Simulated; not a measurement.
# Response to strain in TaC

Take TaC in the rock salt structure (space group Fm-3m, No. 225; relaxed with 0.1 eV smearing) as the base.

```
CELL_PARAMETERS angstrom
      0.00000     2.23793     2.23793
      2.23793     0.00000     2.23793
      2.23793     2.23793     0.00000
ATOMIC_POSITIONS crystal
  C  0.00000 0.00000 0.00000
  Ta 0.50000 0.50000 0.50000
```

Cartesian axes are those of the cell as printed.

Strains are applied to the cell and any free atomic positions relax; under biaxial strain the out-of-plane vector relaxes too.

Method: PBE (plane waves to 420 eV, PAW, no SOC).

Candidates:
(a) tensor shear ε_xy = −0.62 %
(b) biaxial strain −0.66 %, plane normal [001]
(c) biaxial strain −4.02 %, plane normal [110]
(d) biaxial strain +1.73 %, plane normal [111]
(e) tensor shear ε_xy = −2.13 %

Notes on the quantities. energy relative to the base: free energy F.

**Question.** Order them by energy relative to the base, lowest first.

**Answer.** (a) tensor shear ε_xy = −0.62 % (+1.0 meV/atom), (b) biaxial strain −0.66 %, plane normal [001] (+2.5 meV/atom), (e) tensor shear ε_xy = −2.13 % (+11 meV/atom), (d) biaxial strain +1.73 %, plane normal [111] (+12 meV/atom), (c) biaxial strain −4.02 %, plane normal [110] (+83 meV/atom)

Stability against distortions to lower symmetry was not tested. Competing phases were not computed, and the real material may leave this structure well within this range. All final runs are without spin polarisation. An odd electron count without spin: TaC.

The program is a first-principles code.
